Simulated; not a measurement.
Consider the formation energy of Ru2Si3 (Pbcn) from the elements. Reaction: 2 Ru (hcp) + 3 Si (diamond) → Ru2Si3 (Pbcn). Negative: the products are lower in energy. The value is per atom of the solid.

Ru2Si3 (Pbcn), 40 atoms in the cell; spin state with PBE: run without spin, k-point mesh 6×4×3 on the run's own vectors.
```xyz
40
Lattice="0.0000 0.0000 -5.5673 0.0000 -9.0031 0.0000 -11.1308 0.0000 0.0000" Properties=species:S:1:pos:R:3 pbc="T T T"
Si    -7.0213    -8.0454    -2.2008
Si    -4.1095    -0.9577    -3.3665
Si    -9.6749    -5.4592    -4.9845
Si    -1.4559    -3.5439    -0.5829
Si    -1.4559    -5.4592    -3.3665
Si    -9.6749    -3.5439    -2.2008
Si    -4.1095    -8.0454    -0.5829
Si    -7.0213    -0.9577    -4.9845
Si    -9.1254    -8.4345    -0.4904
Si    -2.0054    -0.5686    -5.0769
Si    -7.5708    -5.0701    -3.2741
Si    -3.5600    -3.9330    -2.2933
Si    -3.5600    -5.0701    -5.0769
Si    -7.5708    -3.9330    -0.4904
Si    -2.0054    -8.4345    -2.2933
Si    -9.1254    -0.5686    -3.2741
Si    -6.3823    -2.6368    -2.4727
Si    -4.7485    -6.3663    -3.0947
Si   -10.3139    -1.8648    -5.2563
Si    -0.8169    -7.1383    -0.3110
Si    -0.8169    -1.8648    -3.0947
Si   -10.3139    -7.1383    -2.4727
Si    -4.7485    -2.6368    -0.3110
Si    -6.3823    -6.3663    -5.2563
Ru    -5.5654    -0.6766    -1.3918
Ru    -5.5654    -8.3265    -4.1755
Ru     0.0000    -3.8250    -4.1755
Ru     0.0000    -5.1781    -1.3918
Ru    -5.5654    -4.8673    -1.3918
Ru    -5.5654    -4.1358    -4.1755
Ru     0.0000    -8.6374    -4.1755
Ru     0.0000    -0.3657    -1.3918
Ru    -8.3017    -6.1888    -1.3198
Ru    -2.8290    -2.8143    -4.2475
Ru    -8.3944    -7.3158    -4.1035
Ru    -2.7363    -1.6873    -1.4638
Ru    -2.7363    -7.3158    -4.2475
Ru    -8.3944    -1.6873    -1.3198
Ru    -2.8290    -6.1888    -1.4638
Ru    -8.3017    -2.8143    -4.1035
```

Ru (hcp, P6₃/mmc), 2 atoms in the cell; spin state with PBE: run without spin, k-point mesh 30×30×14 on the run's own vectors. Conventional cell: a = b = 2.7219 Å, c = 4.2939 Å, α = β = 90.00°, γ = 120.00°.

Si (diamond, Fd-3m), 2 atoms in the cell, k-point mesh 10×10×10 on the run's own vectors. Conventional cell: a = 5.470 Å, b = 5.470 Å, c = 5.470 Å, α = 90.00°, β = 90.00°, γ = 90.00°.

Plane-wave PAW calculations with the program, its default PAW set, cutoff 500 eV. The structures are at rest with PBE; other levels are single points on them. Neutral cells; Fermi-Dirac smearing of at most 0.10 eV in the solids, energies taken to zero width. The lattices are those relaxed with PBE, so at other levels the solids can be strained. Larger cells are relaxed from a start prepared with the learned potential CHGNet, on a coarser mesh till forces fall under 0.03 eV/Å, which some starts already meet. A dispersion term (D3(BJ), or D4 for r2SCAN) was computed beside these levels and is taken off wherever the name lacks it. The PAW files were made for PBE and serve at the other functionals too. Space groups of crystals are read within 0.01 Å. No zero-point or thermal terms. No structure search was made; lower ones may exist.

**Question.** What is the computed value (r2SCAN)?

**Answer.** -0.62 eV/atom, for 2 Ru (hcp) + 3 Si (diamond) → Ru2Si3 (Pbcn).
